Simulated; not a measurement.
For cubic Pa-3 C2H2 (model structure), PBEsol (plane waves, PAW) gives:

| Item | Value |
|---|---|
| equilibrium lattice constant a | 6.013 Å |
| enthalpy of formation | 0.604 eV/atom |

Problem. What does r²SCAN-D4 (plane waves, PAW) give for the same quantities?

Solution. 
- lattice constant a: 5.907 Å (shrinks by 1.8 %)
- formation enthalpy: 0.572 eV/atom (shrinks by 0.032 eV/atom)

Changes are worked out from the printed values.

Unless a cell is named, each level is at its own relaxed cell (PBEsol 13.59, r²SCAN-D4 12.88 Å³/atom).

The program's density-functional and Hartree–Fock values are scalar-relativistic unless marked +SOC, with PAW data made under PBE.

A model structure was made by putting elements into a prototype or built by hand; it is no filed structure, need not be a known phase, and can be a saddle point held by its symmetry.
